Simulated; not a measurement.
```
CELL_PARAMETERS angstrom
      3.21814     0.00000     0.00000
     -1.60907     2.78699     0.00000
      0.00000     0.00000    42.35635
ATOMIC_POSITIONS crystal
  Mg 0.33333 0.66667 0.99887
  O  0.33333 0.66667 0.04593
  Mg 0.66667 0.33333 0.06129
  O  0.66667 0.33333 0.10832
  Mg 0.33333 0.66667 0.12367
  O  0.33333 0.66667 0.17070
  Mg 0.66667 0.33333 0.18605
  O  0.66667 0.33333 0.23308
  Mg 0.33333 0.66667 0.24843
  O  0.33333 0.66667 0.29545
  Mg 0.66667 0.33333 0.31081
  O  0.66667 0.33333 0.35783
  Mg 0.33333 0.66667 0.37318
  O  0.33333 0.66667 0.42021
  Mg 0.66667 0.33333 0.43556
  O  0.66667 0.33333 0.48259
  Mg 0.33333 0.66667 0.49794
  O  0.33333 0.66667 0.54496
  Mg 0.66667 0.33333 0.56032
  O  0.66667 0.33333 0.60734
  Mg 0.33333 0.66667 0.62269
  O  0.33333 0.66667 0.66972
  Mg 0.66667 0.33333 0.68507
  O  0.66667 0.33333 0.73210
  Mg 0.33333 0.66667 0.74745
  O  0.33333 0.66667 0.79448
  Mg 0.66667 0.33333 0.80991
  O  0.66667 0.33333 0.85704
  Zn 0.33333 0.66667 0.87356
  O  0.33333 0.66667 0.92084
  Zn 0.66667 0.33333 0.93705
  O  0.66667 0.33333 0.98426
```

Level of theory: PBE (plane waves to 420 eV, PAW). Scalar-relativistic, without spin–orbit coupling; PBE gaps are too small against experiment. Its k-point mesh 9×9×1, Fermi–Dirac width 0.01 eV.

Task: This cell holds two materials in layers. Name them, and give its gap.

Result: A (0001) superlattice of 14 layers of MgO and 2 of ZnO (both in the wurtzite type), in-plane lattice that of GaN; the cell holds Mg14O16Zn2 (MgO held in this type, which need not be the stable form).
| Property | Result |
|---|---|
| strain of bulk ZnO held on this lattice, in plane and along the normal | -1.87 %, then +1.69 % |
| PBE gap of the superlattice over the mesh and listed points off it | 1.78 eV |
